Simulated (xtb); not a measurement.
xtb 6.7.1, GFN2-xTB: Cu(k2OAc)2(tmeda), charge 0, multiplicity 2, 39 atoms. The geometry is a generated start, not checked to be a minimum at this level.

```yaml
method: GFN2-xTB
"--acc": 1 (default)
"--etemp (K)": 300 (default)
detailed input (--input): "none: ANC optimiser, Lindh (1995) Hessian, microcycle=20, maxdispl=1.0, hlow=0.01 (default)"
basis_functions: 96
valence_electrons: 107
```

Charge 0 and multiplicity 2 are set for this test and not shown to be the ground state. GFN-xTB has no spin term: --uhf 1 sets the occupations alone.

The structure is relaxed from this start with --opt LEVEL for the levels crude, sloppy, loose, lax, normal, tight, vtight, extreme, once each. Up to the end of the extreme run atoms move by at most 0.75 Å along an axis.

Question: What is the loosest level that ends within 1 meV of the extreme run, and how many cycles does it take?

Answer: tight: 65 cycles against 88, ending 0.13 meV above.

| level | cycles | energy above the extreme run (meV) | gradient norm (eV/Å) |
|---|---|---|---|
| crude | 1 | 7.9 | 0.14 |
| sloppy | 1 | 7.9 | 0.14 |
| loose | 1 | 7.9 | 0.14 |
| lax | 2 | 7.4 | 0.077 |
| normal | 13 | 4.2 | 0.019 |
| tight | 65 | 0.13 | 0.011 |
| vtight | 86 | under 0.01 | 0.0050 |
| extreme | 88 | — | 0.0018 |
